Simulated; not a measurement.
# How far PBE and r2SCAN part for LiTaO3, pressure −1 GPa

Consider LiTaO$_{3}$ (space group R3c, No. 161; a = 5.1918 Å, c = 13.9220 Å (hexagonal axes)).

(Cell as relaxed with PBE.)

Levels (PAW): PBE (420 eV, spin-orbit coupling left out); r2SCAN (500 eV, without spin-orbit coupling).

Each level relaxes its own structure.

```tsv
base	PBE	r2SCAN
volume per atom	10.83 Å³	10.51 Å³
lattice parameter a	5.192 Å	5.137 Å
```

One thing is altered: a negative pressure, −1 GPa.

| quantity | PBE | r2SCAN |
|---|---|---|
| lattice parameter a | 5.208 Å | 5.152 Å |
| c/a ratio | 2.679 | 2.683 |

PBE's lattice parameter a lies 0.056 Å above r2SCAN's (1.1 %); PBE's c/a ratio lies 0.0050 below r2SCAN's. Neither level is exact; r2SCAN is the comparison here, not a measurement.

Load acts through the strain it causes; cell and atoms are relaxed under it. Whether these cells are dynamically stable was not tested.
